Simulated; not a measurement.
Start of a relaxation of (AlSb)9/(InAs)3 zinc blende (001) superlattice on InP:

```yaml
crystal:
  lattice:
    - [4.21475, 0.00000, 0.00000]
    - [0.00000, 4.21475, 0.00000]
    - [0.00000, 0.00000, 38.38460]
  atoms:
    - { symbol: Al, position: [0.00000, 0.00000, 0.00000] }
    - { symbol: Sb, position: [0.50000, 0.00000, 0.04178] }
    - { symbol: Al, position: [0.50000, 0.50000, 0.08355] }
    - { symbol: Sb, position: [0.00000, 0.50000, 0.12533] }
    - { symbol: Al, position: [0.00000, 0.00000, 0.16711] }
    - { symbol: Sb, position: [0.50000, 0.00000, 0.20889] }
    - { symbol: Al, position: [0.50000, 0.50000, 0.25066] }
    - { symbol: Sb, position: [0.00000, 0.50000, 0.29244] }
    - { symbol: Al, position: [0.00000, 0.00000, 0.33422] }
    - { symbol: Sb, position: [0.50000, 0.00000, 0.37600] }
    - { symbol: Al, position: [0.50000, 0.50000, 0.41777] }
    - { symbol: Sb, position: [0.00000, 0.50000, 0.45955] }
    - { symbol: Al, position: [0.00000, 0.00000, 0.50133] }
    - { symbol: Sb, position: [0.50000, 0.00000, 0.54311] }
    - { symbol: Al, position: [0.50000, 0.50000, 0.58488] }
    - { symbol: Sb, position: [0.00000, 0.50000, 0.62666] }
    - { symbol: Al, position: [0.00000, 0.00000, 0.66844] }
    - { symbol: Sb, position: [0.50000, 0.00000, 0.71021] }
    - { symbol: In, position: [0.50000, 0.50000, 0.75177] }
    - { symbol: As, position: [0.00000, 0.50000, 0.79310] }
    - { symbol: In, position: [0.00000, 0.00000, 0.83444] }
    - { symbol: As, position: [0.50000, 0.00000, 0.87577] }
    - { symbol: In, position: [0.50000, 0.50000, 0.91711] }
    - { symbol: As, position: [0.00000, 0.50000, 0.95844] }
```

Method: PBE (plane waves to 420 eV, PAW). Spin–orbit coupling is left out. Its k-point mesh 7×7×1, Fermi–Dirac width 0.01 eV.

Held fixed: cell quantities a, b, angles; free forces relaxed under 0.02 eV/Å.

Task: What does it relax into, and how much energy is released?

Result: The energy falls by 0.335 eV, and the end has space group Pmm2, which the start had and the run cannot lower.

```yaml
crystal:
  lattice:
    - [4.21475, 0.00000, 0.00000]
    - [0.00000, 4.21475, 0.00000]
    - [0.00000, 0.00000, 38.68181]
  atoms:
    - { symbol: Al, position: [0.00000, 0.00000, 0.99872] }
    - { symbol: Sb, position: [0.50000, 0.00000, 0.04049] }
    - { symbol: Al, position: [0.50000, 0.50000, 0.08217] }
    - { symbol: Sb, position: [0.00000, 0.50000, 0.12394] }
    - { symbol: Al, position: [0.00000, 0.00000, 0.16569] }
    - { symbol: Sb, position: [0.50000, 0.00000, 0.20746] }
    - { symbol: Al, position: [0.50000, 0.50000, 0.24923] }
    - { symbol: Sb, position: [0.00000, 0.50000, 0.29100] }
    - { symbol: Al, position: [0.00000, 0.00000, 0.33277] }
    - { symbol: Sb, position: [0.50000, 0.00000, 0.37453] }
    - { symbol: Al, position: [0.50000, 0.50000, 0.41631] }
    - { symbol: Sb, position: [0.00000, 0.50000, 0.45807] }
    - { symbol: Al, position: [0.00000, 0.00000, 0.49984] }
    - { symbol: Sb, position: [0.50000, 0.00000, 0.54160] }
    - { symbol: Al, position: [0.50000, 0.50000, 0.58338] }
    - { symbol: Sb, position: [0.00000, 0.50000, 0.62515] }
    - { symbol: Al, position: [0.00000, 0.00000, 0.66701] }
    - { symbol: Sb, position: [0.50000, 0.00000, 0.70829] }
    - { symbol: In, position: [0.50000, 0.50000, 0.75581] }
    - { symbol: As, position: [0.00000, 0.50000, 0.79719] }
    - { symbol: In, position: [0.00000, 0.00000, 0.83870] }
    - { symbol: As, position: [0.50000, 0.00000, 0.88015] }
    - { symbol: In, position: [0.50000, 0.50000, 0.92154] }
    - { symbol: As, position: [0.00000, 0.50000, 0.96353] }
```
